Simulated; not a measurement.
**Response to strain in WSe2**

The parent structure is WSe2 (space group P6_3/mmc, No. 194; a = 3.2790 Å, c = 12.7862 Å; layered, stacked along the Cartesian z axis). Axes: x lies along a and z along c of the hexagonal cell.

Strains are applied to the cell and any free atomic positions relax.

All numbers come from PBE-D3(BJ) (PAW; 420 eV plane waves; without spin-orbit coupling).

Candidates:
(a) tensor shear ε_xz = +0.33 %
(b) tensor shear ε_xz = +0.67 %
(c) tensor shear ε_xz = +1.67 %
(d) tensor shear ε_xz = +1.33 %
(e) tensor shear ε_xz = +1.00 %

Q: Order them by largest internal atomic displacement, lowest first.

A: (a) tensor shear ε_xz = +0.33 % (0.010 Å), (b) tensor shear ε_xz = +0.67 % (0.021 Å), (e) tensor shear ε_xz = +1.00 % (0.032 Å), (d) tensor shear ε_xz = +1.33 % (0.043 Å), (c) tensor shear ε_xz = +1.67 % (0.055 Å)

Stability against distortions was not tested.
